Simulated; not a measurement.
The starting structures come from a database of crystals and need not be the phases stable at ambient conditions.

 Where the default PAW files enter, the runs use the earlier of the program's two default sets.

Given:

```yaml
crystal:
  lattice:
    - [4.11412, 0.00000, 0.00000]
    - [0.00000, 4.52716, 0.00000]
    - [0.00000, 0.00000, 5.08125]
  atoms:
    - { symbol: Si, position: [0.50000, 0.75000, 0.34769] }
    - { symbol: Si, position: [0.50000, 0.25000, 0.65231] }
    - { symbol: Si, position: [0.00000, 0.25000, 0.15231] }
    - { symbol: Si, position: [0.00000, 0.75000, 0.84769] }
    - { symbol: O, position: [0.73090, 0.57997, 0.61758] }
    - { symbol: O, position: [0.26910, 0.42003, 0.38242] }
    - { symbol: O, position: [0.76910, 0.07997, 0.88242] }
    - { symbol: O, position: [0.23090, 0.92003, 0.11758] }
    - { symbol: O, position: [0.23090, 0.42003, 0.88242] }
    - { symbol: O, position: [0.76910, 0.57997, 0.11758] }
    - { symbol: O, position: [0.26910, 0.92003, 0.61758] }
    - { symbol: O, position: [0.73090, 0.07997, 0.38242] }
```

Space group of this cell: Pbcn. The cell is taken as given; by r2SCAN its mean pressure is -9.8 GPa.

Method: r2SCAN (plane waves, PAW).

The current runs along the normal of the first two printed vectors; no spin-orbit coupling. Scaled by the factor s: both lengths across the current (ions clamped). Meshes 8×8×6 and 8×8 across the current in all rows.

```json
[
 {"s": "0.98", "mean pressure (GPa)": "3.9", "slowest mid-gap decay constant κ (1/Å)": "?"},
 {"s": "1.00", "mean pressure (GPa)": "-9.8", "slowest mid-gap decay constant κ (1/Å)": "0.398"},
 {"s": "1.02", "mean pressure (GPa)": "-21.0", "slowest mid-gap decay constant κ (1/Å)": "0.368"}
]
```

Take the slope of the slowest mid-gap decay constant κ against ln s from the two given rows, extrapolate to s = 0.98, and say what the run there gives.

Slope = (0.368 − 0.398) / ln 1.02 = -1.51 1/Å. The line gives 0.398 + (-1.51) × ln 0.98 = 0.429 1/Å. The run gives 0.428 1/Å, 0.001 1/Å under the line, 2 % of the predicted step.
